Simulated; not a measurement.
## KF: response to strain

The reference is KF in the rock salt structure (space group Fm-3m, No. 225; a = 5.307 Å). Axes: x, y, z lie along the cube axes.

Strains are applied to the cell and any free atomic positions relax; under biaxial strain the out-of-plane vector relaxes too.

The values are results of PBEsol (PAW, scalar-relativistic without spin-orbit coupling), not measurements.

Notes on the quantities. energy relative to the base: free energy F.

| biaxial strain, plane normal [111], relaxed out of plane (%) | energy relative to the base (meV/atom) |
|---|---|
| 0 | 0.0 |
| 0.42 | 0.1 |
| 0.83 | 0.4 |
| 1.25 | ? |
| 1.67 | 1.7 |
| 2.08 | 2.6 |
| 2.5 | 3.7 |

**Question.** Fit ΔE = Aε² + Bε³ (ε in %) to the rows shown and predict the withheld row.

**Answer.** Least squares on the printed values gives A = 0.632 and B = -0.016 meV/atom (largest residual 0.0 meV/atom); this predicts 1.0 meV/atom, and the run gives 1.0 meV/atom, in agreement.

No phonon test of stability was made.
